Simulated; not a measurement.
A geometry from early in the relaxation of a constructed model of the (100) surface of silicon, top plane replaced by Sn dimers, 2x1 (bottom of the slab: monofluoride dimers).

```yaml
crystal:
  lattice:
    - [7.73575, 0.00000, 0.00000]
    - [0.00000, 3.86787, 0.00000]
    - [0.00000, 0.00000, 28.00000]
  atoms:
    - { symbol: Si, position: [0.34155, 0.00000, 0.35199] }
    - { symbol: Si, position: [0.65914, 0.00000, 0.35195] }
    - { symbol: Si, position: [0.25000, 0.50000, 0.39637] }
    - { symbol: Si, position: [0.75000, 0.50000, 0.39637] }
    - { symbol: Si, position: [0.00000, 0.50000, 0.44521] }
    - { symbol: Si, position: [0.50000, 0.50000, 0.44521] }
    - { symbol: Si, position: [0.00176, 0.00000, 0.49414] }
    - { symbol: Si, position: [0.50271, 0.00000, 0.49371] }
    - { symbol: Si, position: [0.25471, 0.00000, 0.54231] }
    - { symbol: Si, position: [0.75176, 0.00000, 0.54271] }
    - { symbol: Si, position: [0.24605, 0.50000, 0.59095] }
    - { symbol: Si, position: [0.76259, 0.50000, 0.59143] }
    - { symbol: Si, position: [0.00668, 0.50000, 0.64238] }
    - { symbol: Si, position: [0.50792, 0.50000, 0.63651] }
    - { symbol: Sn, position: [0.04108, 0.00000, 0.71247] }
    - { symbol: Sn, position: [0.41624, 0.00000, 0.68826] }
    - { symbol: F, position: [0.27427, 0.00000, 0.29572] }
    - { symbol: F, position: [0.72585, 0.00000, 0.29563] }
```

Set-up: 18 atoms, 11.7 Å thick at the start with caps and adatoms (thin: gaps and levels are the slab's own); mesh 4x7x1; 0.025 eV smearing; dipole correction on; one frame; symmetry of the start imposed; no spin (no spin-polarised run to compare, though such a face may carry moments), no spin-orbit, no U.

### Question
Which of the free atoms feel forces over three tenths of the largest in PBE, and what are they? Held atoms (counted from 1): 3, 4, 5, 6.

### Answer


```csv
atom,Fx (eV/Å),Fy,Fz
F17,0.32,0.00,1.08
F18,-0.31,0.00,1.08
Si2,0.46,0.00,-0.64
Si1,-0.45,0.00,-0.63
Sn16,-0.49,0.00,0.24
Si14,0.27,0.00,-0.37
```
